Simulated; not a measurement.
```xyz
30
Lattice="4.6048 0.0000 0.0000 -2.3024 3.9878 0.0000 0.0000 0.0000 56.3202" Properties=species:S:1:pos:R:3 pbc="T T T"
Mg     0.0000     0.0000     0.0013
Te     0.0000     0.0000     2.8210
Mg     0.0000     5.3171     3.7494
Te     0.0000     5.3171     6.5699
Mg     0.0000     2.6586     7.5058
Te     0.0000     2.6586    10.3259
Mg     0.0000     0.0000    11.2662
Te     0.0000     0.0000    14.0859
Mg     0.0000     2.6586    15.0140
Te     0.0000     2.6586    17.8344
Mg     0.0000     5.3171    18.7747
Te     0.0000     5.3171    21.5944
Mg     0.0000     2.6586    22.5228
Te     0.0000     2.6586    25.3433
Mg     0.0000     0.0000    26.2792
Te     0.0000     0.0000    29.0993
Mg     0.0000     5.3171    30.0396
Te     0.0000     5.3171    32.8593
Mg     0.0000     0.0000    33.7874
Te     0.0000     0.0000    36.6078
Mg     0.0000     2.6586    37.5481
Te     0.0000     2.6586    40.3678
Mg     0.0000     0.0000    41.2962
Te     0.0000     0.0000    44.1167
Mg     0.0000     5.3171    45.0526
Te     0.0000     5.3171    47.8727
Mg     0.0000     2.6586    48.8130
Te     0.0000     2.6586    51.6327
Mg     0.0000     5.3171    52.5608
Te     0.0000     5.3171    55.3812
```

Calculation: PBE (plane waves to 420 eV, PAW). Scalar-relativistic, without spin–orbit coupling; with elements this heavy it can move edges by tenths of an eV. Its k-point mesh 9×9×1, Fermi–Dirac width 0.01 eV.

**Question.** Which polytype is this, and how does it compare with the cubic form?

**Answer.** MgTe 15R (hcchc), stacking ACBABCBACABACBC, hexagonality 40 %, space group R3m (a stacking that need not occur in nature); -0.4 meV/atom against 3C, layer spacing over a = 0.8154 (ideal 0.8165).
